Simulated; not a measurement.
Related cells compared by their band gap.

Cell A: LiNbO3 (R-3c), 10 atoms in the cell; this is the centrosymmetric paraelectric structure, known at high temperature and held here by its symmetry, while the polar R3c form is the stable one at room temperature; spin state with r2SCAN: run without spin, k-point mesh 8×8×8 on the run's own vectors.
```
LiNbO3
1.0
   -2.59221     4.48984     0.00000
   -5.18443     0.00000     0.00000
   -2.59221     1.49661     4.56281
Li Nb O
2 2 6
Direct
  0.25000   0.25000   0.25000
  0.75000   0.75000   0.75000
  0.50000   0.50000   0.50000
  0.00000   0.00000   0.00000
  0.12845   0.75000   0.75000
  0.87155   0.25000   0.25000
  0.75000   0.37155   0.75000
  0.25000   0.62845   0.25000
  0.37155   0.12845   0.75000
  0.62845   0.87155   0.25000
```

Cell B: LiNbO3 (R3c), 10 atoms in the cell; spin state with r2SCAN: run without spin, k-point mesh 8×8×8 on the run's own vectors.
```xyz
10
Lattice="-2.5686 4.4489 0.0000 -5.1372 0.0000 0.0000 -2.5686 1.4830 4.6283" Properties=species:S:1:pos:R:3 pbc="T T T"
Li    -2.5686     1.4830     0.7245
Li    -7.7058     4.4489     3.0387
Nb    -7.7058     4.4489     0.0119
Nb    -5.1372     2.9660     2.3260
O     -5.7898     4.4036     3.7637
O     -3.5659     2.8123     3.7637
O     -6.0559     1.6820     3.7637
O     -6.7871     3.1650     1.4496
O     -4.4846     1.4376     1.4496
O     -4.1399     4.2953     1.4496
```

Plane-wave PAW calculations with the program, its default PAW set, cutoff 420 eV, 500 eV for r2SCAN. The structures are at rest with r2SCAN; other levels are single points on them. HSE06 runs on coarser k-point meshes, which give the r2SCAN gaps of the finer ones within 0.03 eV. Neutral cells; Fermi-Dirac smearing of at most 0.05 eV in the solids, energies taken to zero width. The lattices are those relaxed with r2SCAN, so at other levels the solids can be strained, which adds to the spread. Cells are local rest points, mostly with their start's symmetry. No Hubbard U is applied. Spin-orbit coupling is left out. A dispersion term ran beside these levels; it doesn't touch the electrons. Gaps are highest filled to lowest empty Kohn-Sham level on the run's k-point mesh, states of defects and surfaces included; edges off the mesh make the true gap smaller, and under 0.08 eV counts as none.

**Question.** Give the band gap (eV) at the level HSE06, cell by cell.

**Answer.** 
```json
[
 {"system": "A", "HSE06": "3.98"},
 {"system": "B", "HSE06": "5.05"}
]
```

With HSE06 the value of B exceeds that of A by 1.07 eV.

**Question.** How do the other levels compare?

**Answer.** 
```csv
cell,r2SCAN
A,2.98 (indirect)
B,4.00 (indirect)
```

With r2SCAN the value of B exceeds that of A by 1.02 eV.
